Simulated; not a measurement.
Start of a relaxation of rock-salt TaN (1 1 0) on zinc-blende InP (1 1 0) (film strained to the substrate, faces as cut), prepared with a machine-learned potential:

```yaml
crystal:
  lattice:
    - [4.21436, 0.00000, 0.00199]
    - [4.21436, 5.96000, 0.04720]
    - [0.01322, 0.70912, 28.19633]
  atoms:
    - { symbol: In, position: [0.69784, 0.06212, 0.11633] }
    - { symbol: In, position: [0.73925, 0.56665, 0.05993] }
    - { symbol: In, position: [0.75376, 0.99589, 0.27089] }
    - { symbol: In, position: [0.74817, 0.50695, 0.19979] }
    - { symbol: In, position: [0.77742, 0.97798, 0.42088] }
    - { symbol: In, position: [0.76756, 0.48390, 0.34828] }
    - { symbol: In, position: [0.87662, 0.92222, 0.56161] }
    - { symbol: In, position: [0.78650, 0.47537, 0.49704] }
    - { symbol: P, position: [0.48903, 0.32048, 0.03456] }
    - { symbol: P, position: [0.44781, 0.81207, 0.12989] }
    - { symbol: P, position: [0.49202, 0.26285, 0.19675] }
    - { symbol: P, position: [0.50355, 0.74644, 0.27350] }
    - { symbol: P, position: [0.51716, 0.23484, 0.34613] }
    - { symbol: P, position: [0.52786, 0.72855, 0.42207] }
    - { symbol: P, position: [0.53999, 0.22169, 0.49583] }
    - { symbol: P, position: [0.64046, 0.65808, 0.58593] }
    - { symbol: N, position: [0.91970, 0.90247, 0.66867] }
    - { symbol: N, position: [0.42540, 0.39542, 0.66691] }
    - { symbol: N, position: [0.67771, 0.64237, 0.71838] }
    - { symbol: N, position: [0.18098, 0.14049, 0.71987] }
    - { symbol: N, position: [0.41887, 0.37949, 0.78319] }
    - { symbol: N, position: [0.91666, 0.88063, 0.78241] }
    - { symbol: N, position: [0.22054, 0.12004, 0.83749] }
    - { symbol: N, position: [0.72114, 0.62039, 0.83865] }
    - { symbol: N, position: [0.96772, 0.85580, 0.90146] }
    - { symbol: N, position: [0.46241, 0.36114, 0.90181] }
    - { symbol: N, position: [0.72071, 0.60291, 0.95213] }
    - { symbol: N, position: [0.22644, 0.09695, 0.95423] }
    - { symbol: Ta, position: [0.17982, 0.63859, 0.71959] }
    - { symbol: Ta, position: [0.67672, 0.14359, 0.71991] }
    - { symbol: Ta, position: [0.43318, 0.89073, 0.65944] }
    - { symbol: Ta, position: [0.91080, 0.41225, 0.66007] }
    - { symbol: Ta, position: [0.72519, 0.11798, 0.84171] }
    - { symbol: Ta, position: [0.22234, 0.62075, 0.84139] }
    - { symbol: Ta, position: [0.91419, 0.38312, 0.77926] }
    - { symbol: Ta, position: [0.41724, 0.87841, 0.77897] }
    - { symbol: Ta, position: [0.24033, 0.58383, 0.96178] }
    - { symbol: Ta, position: [0.71819, 0.10585, 0.95956] }
    - { symbol: Ta, position: [0.46273, 0.86189, 0.90106] }
    - { symbol: Ta, position: [0.97005, 0.35479, 0.90143] }
```

Calculation: PBE (plane waves to 420 eV, PAW). No spin–orbit coupling; the runs are not spin-polarised. Its k-point mesh 8×5×1, Fermi–Dirac width 0.05 eV.

Held fixed: cell quantities a, b, gamma; free forces relaxed under 0.04 eV/Å.

Q: What does it relax into, and how much energy is released?

A: The energy falls by 3.343 eV, and the end has space group P1.

```yaml
crystal:
  lattice:
    - [4.21436, 0.00002, 0.00068]
    - [4.21433, 5.95902, 0.11887]
    - [0.00467, 1.05715, 27.81555]
  atoms:
    - { symbol: In, position: [0.68684, 0.11274, 0.12210] }
    - { symbol: In, position: [0.54071, 0.75990, 0.03091] }
    - { symbol: In, position: [0.72696, 0.07288, 0.27226] }
    - { symbol: In, position: [0.70697, 0.59274, 0.19648] }
    - { symbol: In, position: [0.76962, 0.03062, 0.42380] }
    - { symbol: In, position: [0.74792, 0.55216, 0.34803] }
    - { symbol: In, position: [0.68430, 0.11483, 0.58986] }
    - { symbol: In, position: [0.79059, 0.50999, 0.49816] }
    - { symbol: P, position: [0.51525, 0.28405, 0.03460] }
    - { symbol: P, position: [0.43571, 0.86386, 0.12131] }
    - { symbol: P, position: [0.45382, 0.34589, 0.19669] }
    - { symbol: P, position: [0.47656, 0.82328, 0.27224] }
    - { symbol: P, position: [0.49747, 0.30259, 0.34806] }
    - { symbol: P, position: [0.51627, 0.78398, 0.42360] }
    - { symbol: P, position: [0.53963, 0.26093, 0.49891] }
    - { symbol: P, position: [0.67100, 0.62946, 0.58604] }
    - { symbol: N, position: [0.92308, 0.87748, 0.66786] }
    - { symbol: N, position: [0.46721, 0.33311, 0.66623] }
    - { symbol: N, position: [0.69867, 0.60155, 0.72254] }
    - { symbol: N, position: [0.20926, 0.09105, 0.71733] }
    - { symbol: N, position: [0.44981, 0.35026, 0.78220] }
    - { symbol: N, position: [0.99099, 0.80908, 0.77698] }
    - { symbol: N, position: [0.19842, 0.10156, 0.84344] }
    - { symbol: N, position: [0.73899, 0.56087, 0.83827] }
    - { symbol: N, position: [0.98278, 0.81706, 0.90319] }
    - { symbol: N, position: [0.48960, 0.31025, 0.89791] }
    - { symbol: N, position: [0.72324, 0.57647, 0.95276] }
    - { symbol: N, position: [0.26792, 0.03160, 0.95399] }
    - { symbol: Ta, position: [0.20674, 0.59349, 0.71292] }
    - { symbol: Ta, position: [0.70475, 0.09549, 0.72489] }
    - { symbol: Ta, position: [0.45545, 0.84495, 0.65711] }
    - { symbol: Ta, position: [0.92607, 0.37432, 0.65791] }
    - { symbol: Ta, position: [0.74121, 0.05869, 0.83767] }
    - { symbol: Ta, position: [0.20166, 0.59823, 0.84157] }
    - { symbol: Ta, position: [0.98769, 0.31233, 0.77897] }
    - { symbol: Ta, position: [0.44816, 0.85196, 0.78264] }
    - { symbol: Ta, position: [0.26217, 0.53742, 0.96366] }
    - { symbol: Ta, position: [0.73247, 0.06719, 0.96256] }
    - { symbol: Ta, position: [0.48387, 0.81601, 0.89555] }
    - { symbol: Ta, position: [0.98423, 0.31563, 0.90757] }
```
